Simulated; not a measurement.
DFT, PBE, plane waves, the program's default PAW files: YN, long cell, atoms displaced (from the phase in space group 225, mp-2114) (N6Y6), 12 atoms. Basis and mesh were picked for this test and aren't claimed converged.

```yaml
cell: 3.46, 3.46, 20.78 Å; 60, 60, 60°
distance_to_the_nearest_atom: 2.37 to 2.44 Å
task: single point
k mesh: 8×8×2
hamiltonian.xc: pbe
kind_of_files: paw
scf.occupations.method: fermi_dirac
scf.occupations.width: 0.05 eV
output.forces: true
binding of workers (--pin): off
k-point pools (--kpoint-pools): 1
memory maximum (--max-ram): 8GiB
accuracy: medium (default)
basis.precision: auto (default)
basis.xc_grid: 2 (default)
scf.mixing.algorithm: auto (default)
scf.mixing.preconditioner: auto (default)
scf.convergence.dr2_threshold: 1.76119e-07 (default)
scf.lower_state_search: light (default)
k-points after symmetry: 68
bands_at_the_start: 60
electrons: 96
plane waves at Γ: 3411
cutoff (eV): 420
FFT grid: 24×24×144
symmetry_operations: 1
```

One run each.

All on 4 threads. Base settings, kept where nothing else is said: scf.eigensolver.kind = auto (default), scf.eigensolver.mixed_precision = false (default), scf.eigensolver.cushion = auto (default), scf.eigensolver.full_accuracy = false (default), scf.algorithm = auto (default) (scf.eigensolver.max_subspace_factor, scf.eigensolver.real_solve not set). The settings tried:
- scf.eigensolver.kind = davidson, scf.eigensolver.mixed_precision = true
- scf.eigensolver.full_accuracy = true
- scf.eigensolver.kind = davidson, scf.eigensolver.max_subspace_factor = 2
- scf.eigensolver.kind = davidson, scf.eigensolver.cushion = true
- scf.eigensolver.real_solve = false
- scf.algorithm = direct_min
- the base settings
- scf.eigensolver.kind = davidson
- scf.algorithm = density_mixing
- scf.eigensolver.mixed_precision = true
- scf.eigensolver.kind = davidson, scf.eigensolver.max_subspace_factor = 6

Q: Which settings need the fewest applications of H to a band, which the most, and do any fail to converge?

A: Fewest applications of H to a band, with those close behind: scf.eigensolver.real_solve = false (49574); the base settings (49693); scf.algorithm = density_mixing (49693). Most among those that reach the base run's result: scf.algorithm = direct_min (200171). All converged.

| setting | applications of H to a band | SCF iterations (all cycles of the run, searches included) | end |
|---|---|---|---|
| scf.eigensolver.real_solve = false | 49574 | 6 | converged |
| the base settings | 49693 | 6 | converged |
| scf.algorithm = density_mixing | 49693 | 6 | converged |
| scf.eigensolver.kind = davidson, scf.eigensolver.max_subspace_factor = 6 | 78107 | 6 | converged |
| scf.eigensolver.kind = davidson | 78238 | 6 | converged |
| scf.eigensolver.kind = davidson, scf.eigensolver.mixed_precision = true | 79668 | 6 | converged |
| scf.eigensolver.mixed_precision = true | 79668 | 6 | converged |
| scf.eigensolver.kind = davidson, scf.eigensolver.cushion = true | 85273 | 6 | converged |
| scf.eigensolver.kind = davidson, scf.eigensolver.max_subspace_factor = 2 | 92482 | 6 | converged |
| scf.eigensolver.full_accuracy = true | 115914 | 6 | converged |
| scf.algorithm = direct_min | 200171 | 6 | converged |

An iteration's cost differs between solvers, so these counts don't give the time.

Keys are those of the program.
